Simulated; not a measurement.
Faces of fcc Cu, relaxed in 1x1 cells (a = 3.630 Å). A vicinal face is read as terraces and steps: γ(θ) = γ(terrace)·cos θ + (β/h)·sin θ, with θ the angle to the terrace, h the step's height and β the energy a length of step; on such narrow terraces β holds the steps' interaction too.

All values below come from PBE (plane waves to 420 eV, PAW).

```csv
face,γ (J/m²)
(100),1.48
(110),1.55
(111),1.34
(210),1.63
(211),1.52
(221),1.49
(310),1.61
(311),1.56
(320),1.63
(321),1.58
(322),1.45
(331),1.52
(332),1.44
```

What step energy does (211) give on (111) terraces?

θ = 19.5°, h = a/√3 = 2.10 Å, so β = (1.52 − 1.34·cos θ)·h / sin θ = 101 meV/Å (1 J/m² = 62.4 meV/Å²).

What step energy does (221) give on (111) terraces?

θ = 15.8°, h = a/√3 = 2.10 Å, so β = (1.49 − 1.34·cos θ)·h / sin θ = 96 meV/Å (1 J/m² = 62.4 meV/Å²).

What step energy does (210) give on (100) terraces?

θ = 26.6°, h = a/2 = 1.81 Å, so β = (1.63 − 1.48·cos θ)·h / sin θ = 78 meV/Å (1 J/m² = 62.4 meV/Å²).
